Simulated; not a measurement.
CoTe2: pressure series

Start from CoTe$_{2}$ (space group Pnnm, No. 58; non-magnetic).

```
CELL_PARAMETERS angstrom
      5.25865     0.00000     0.00000
      0.00000     6.19180     0.00000
      0.00000     0.00000     3.86195
ATOMIC_POSITIONS crystal
  Co 0.00000 0.00000 0.00000
  Co 0.50000 0.50000 0.50000
  Te 0.22941 0.36041 0.00000
  Te 0.77059 0.63959 0.00000
  Te 0.72941 0.13959 0.50000
  Te 0.27059 0.86041 0.50000
```

Cell and atoms are relaxed at each pressure.

Calculations: PBEsol, spin-orbit coupling left out.

```tsv
pressure (GPa)	volume per atom (Å³/atom)
0	20.958
0.3	20.899
0.7	20.818
1.5	20.660
3	?
5	20.047
7.5	19.664
10	19.317
```

Fit the third-order Birch–Murnaghan form P(V) = (3B₀/2)[(V₀/V)^(7/3) − (V₀/V)^(5/3)]·[1 + (3/4)(B₀′ − 4)((V₀/V)^(2/3) − 1)] (squares taken in P) to the rows shown and predict the withheld row.

Least squares on the printed values gives V₀ = 20.959 Å³/atom, B₀ = 101 GPa, B₀′ = 4.7; this predicts 20.385 Å³/atom, and the run gives 20.385 Å³/atom, in agreement.

Load acts through the strain it causes; cell and atoms are relaxed under it. Whether these cells are dynamically stable was not tested. No other phases were tried under pressure. Seeded moments were not kept for the base. The final runs are not spin-polarised.
